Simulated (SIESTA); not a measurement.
Checking a run of SIESTA on SiO2 (P3_121, 9 atoms in the cell). The aim is a self-consistent single point with DFT, GGA PBE, numerical atomic orbitals TZP, PseudoDojo PBE standard norm-conserving potentials (rewritten from UPF to PSML).

Cell that was meant: a = 4.8073 Å, b = 4.8073 Å, c = 5.3124 Å, α = 90.00°, β = 90.00°, γ = 120.00°.

Part of the input:

```
XC.authors                   PBE
PAO.BasisSize                TZP
PAO.EnergyShift              0.005 Ry
PAO.SplitNorm                0.001
PAO.SplitTailNorm            false
MeshCutoff                   350 Ry
%block kgrid.MonkhorstPack
    4   0   0  0.0
```

Output, abridged:

```
reinit: Reading from file input.fdf

reinit: System Name: SiO2
reinit: System Label: SiO2

   [... lines left out ...]
       -2.403666    4.163272    0.000000
        0.000000    0.000000    5.312355

outcell: Cell vector modules (Ang)   :    4.807332    4.807332    5.312355
outcell: Cell angles (23,13,12) (deg):     90.0000     90.0000    120.0000
outcell: Cell volume (Ang**3)        :    106.3227
new_DM -- step:     1
Initializing Density Matrix...

Attempting to read DM from file... Failed...
DM filled with atomic data:

InitMesh: MESH = 48 x 48 x 60 = 138240
InitMesh: Mesh cutoff (required, used) =   350.000   352.558 Ry

stepf: Fermi-Dirac step function
        iscf     Eharris(eV)        E_KS(eV)     FreeEng(eV)     dDmax    Ef(eV) dHmax(eV)
   scf:    1    -3015.565081    -3044.857287    -3044.857287********** -7.918957  5.650897
   scf:    2    -3055.570870    -3050.873426    -3050.873426218.301474 -6.849253  2.479901
   scf:    3    -3052.867410    -3052.313824    -3052.313824150.628251 -6.043037  0.065150
   scf:    4    -3052.303616    -3052.312938    -3052.312938 16.398068 -6.090800  0.154710
   scf:    5    -3052.319747    -3052.318069    -3052.318069  9.016094 -6.041471  0.011376
   scf:    6    -3052.317947    -3052.318019    -3052.318019  2.825721 -6.031742  0.019035
   [... 5 lines left out ...]
   scf:   12    -3052.318138    -3052.318138    -3052.318138  0.000262 -6.035664  0.000000
   scf:   13    -3052.318138    -3052.318138    -3052.318138  0.000202 -6.035664  0.000000
   scf:   14    -3052.318138    -3052.318138    -3052.318138  0.000166 -6.035664  0.000000
   scf:   15    -3052.318138    -3052.318138    -3052.318138  0.000086 -6.035664  0.000000
SCF Convergence by DM+H criterion
max |DM_out - DM_in|         :     0.0000861422
max |H_out - H_in|      (eV) :     0.0000000626
SCF cycle converged after 15 iterations

Using DM_out to compute the final energy and forces

siesta: E_KS(eV) =            -3052.3181

siesta: E_KS - E_eggbox =     -3052.3181

siesta: Atomic forces (eV/Ang):
     1   -0.034139   -0.059158   -0.000047
     2    0.068064   -0.000313    0.000325
     3   -0.034281    0.058829   -0.000278
     4    0.735462   -1.201286   -0.793664
     5    0.672710    1.237162   -0.793968
     6   -1.407485   -0.035846   -0.793962
     7   -1.408091    0.036285    0.793694
     8    0.735064    1.201163    0.793996
     9    0.672713   -1.236864    0.793938
   Tot    0.000016   -0.000027    0.000033
   [... lines left out ...]
siesta: FreeEng =     -3052.318138
siesta: Cell volume =        106.322699 Ang**3
siesta:         267.11189797        215.45365407  kBar
   [... lines left out ...]

Mulliken Atomic Populations:
Atom #   charge [q] valence [e]  Species
     1     0.292352    3.707648  Si
     2     0.292355    3.707645  Si
     3     0.292341    3.707659  Si
     4    -0.146156    6.146156  O
     5    -0.146171    6.146171  O
     6    -0.146191    6.146191  O
     7    -0.146176    6.146176  O
     8    -0.146153    6.146153  O
     9    -0.146200    6.146200  O
 Total     0.000000
```

Task: Is anything amiss in this input, and did it matter?

Result: The run is not sound. The fault is a split norm that is too small. The second zeta is cut where the first orbital's tail holds this norm, and too small a value may not be reachable. To fix it, use the usual split norm. The run converged in 15 iterations without an error; against the sound input the free energy goes up by 193 meV/atom, the pressure goes from 22.52 to 26.71 GPa, the largest force goes from 1.403 to 1.617 eV/Å and the gap on the mesh goes from 6.681 to 6.944 eV. The full log also holds: “* WARNING: effective split_norm is quite small. Orbitals will be very similar.”.

The sound input it was made from differs as follows (other fixes are possible):
```diff
-PAO.SplitNorm                0.001
-PAO.SplitTailNorm            false
```

With that input, the run converged in 8 iterations: free energy E − TS -3054.0569 eV; top of the valence band (on the code's own zero) -8.37 eV; gap on the k-point mesh 6.68 eV; pressure 22.52 GPa; largest force (vector length) 1.403 eV/Å (DFT, GGA PBE, numerical atomic orbitals TZP, PseudoDojo PBE standard norm-conserving potentials (rewritten from UPF to PSML)).

On the sound input: the starting cell comes from a database of computed structures (which also holds hypothetical and non-ambient phases and stackings), without a prior relaxation at this level. Its lattice was rescaled by a random factor within 2.5 % of one. Values carry the incompleteness of an atom-centred basis. With a pressure of about 23 GPa the cell is away from its equilibrium volume at this level. Forces in this geometry exceed 1 eV/Å.
